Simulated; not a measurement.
Structure of amorphous Sn$_{12}$Sb$_{12}$Te$_{36}$ (periodic cell):

```
SnSbTe3
1.0
   11.65742     0.61709     0.50598
    0.61709    13.02627     0.79860
    0.50598     0.79860    12.83238
Sn Sb Te
12 12 36
Cartesian
  7.54772   2.07964   0.78898
  8.73306   8.53159  10.69157
  8.34414   5.67572   4.80056
  1.34759   4.06743   9.54947
  7.56615  13.58013   5.56990
  5.86437  10.70498   6.87999
  7.85999   5.24976   9.60269
  5.79011   8.71945   1.16932
 10.78815   1.87693   8.98857
  2.86686   4.11250   2.45912
  1.21522   8.49815  12.49927
  2.95446  12.05254  11.42156
 10.92851   4.17391   1.89922
 12.19909   9.25397   7.73009
  8.98169  12.59760  12.02758
  4.33658   7.51366   4.89192
  4.75791  13.10672   2.35076
  2.20292  12.16437   5.55769
  4.76081   1.98874  10.49545
  3.55256   7.66767   8.92197
 10.04174  11.39742   8.09506
 11.87838   7.37937   4.51859
  4.45268   3.51895   6.53296
 11.20006  12.87963   2.72425
  7.57709  11.58332   9.66208
  1.63149  10.52485   1.38237
 11.61256  12.12514  10.82065
 11.94895   4.49674   4.68400
 10.75783  13.89732   7.07307
  4.06630   8.98450  11.48284
 10.64094   2.28417  12.37423
 10.40399   5.00559   8.07424
  7.00186   8.33273   3.79745
  7.68457   2.23864   9.51509
 12.08806  10.70062   5.01762
  9.75828   6.78612   2.41003
  9.23894  10.00609  13.24610
  7.55284  12.41694   2.74724
  1.88779   5.47813  12.58520
  4.80014  13.45601   8.79256
  8.49407   2.75278   3.39892
 11.97816   7.90151  10.34797
  2.05012   1.85456  11.58505
  6.36232   7.05394  12.30269
  7.33866   3.34207   6.86481
  2.04718   6.17246   6.51838
  8.67322  10.39457   5.70277
  2.78821   7.13947   2.37803
  5.77493  12.36424  12.60126
  4.37101  10.64358   4.23574
  5.31878   3.54340  13.12572
  5.43033   4.93953   4.08625
  9.67251   7.61005   6.84828
  4.31203   4.76279   9.39979
  4.10979   1.41382   4.32291
  0.98389   0.92047   2.44889
  1.81493   1.89583   7.34978
  6.09232   7.80181   7.58380
  8.97352   5.64681  12.41185
  2.71313  10.41845   8.08361
```

The numbers are results of PBE-D3(BJ), scalar-relativistic without spin-orbit coupling, PAW (unnamed code default set, large-core Te) (plane waves to 420 eV), not measurements. Neutral PBE cell, which sets geometry, pressure and energy: sampling: a 2×2×2 Γ-centred mesh; Fermi-Dirac width 0.05 eV; no spin polarisation.

A CHGNet melt-quench gave the starting glass, which DFT then relaxed. The hot cell started wider than the set density and was brought back towards it in steps. It is the lowest in DFT energy of 3 quenches. It is a model cell: composition and starting density were chosen by hand, and all elements were melted together. The geometry includes D3(BJ) dispersion. Its density started from a set value of 6.33 and ended at 6.42 g/cm³. Cooling (nominally 79 K/ps over its main leg) ran many orders faster than in experiment, which tends to leave more defects and strain. Values belong to this one cell and scatter from quench to quench. Volume and shape were free in the relaxation.

Problem. Give the pressure and the spacing of the highest filled and lowest empty levels.

Solution. 
The pressure on a 2×2×2 Γ-centred mesh comes out as 0.22 GPa, the largest force and stress component on that mesh (the relaxation ran on one k-point at (1/4, 1/4, 1/4)) is 0.35 eV/Å and 0.3 GPa and the gap on a 2×2×2 Γ-centred mesh (PBE) is within the smearing (under twice its width).

The levels at the Fermi energy are partly filled. A closed spacing in one fast-quenched cell at PBE doesn't show the material to be a metal.

Cut-offs for bonds: Sn-Sn 3.34 Å, Sn-Sb 3.34 Å, Sn-Te 3.28 Å, Sb-Sb 3.34 Å, Sb-Te 3.42 Å, Te-Te 3.31 Å.
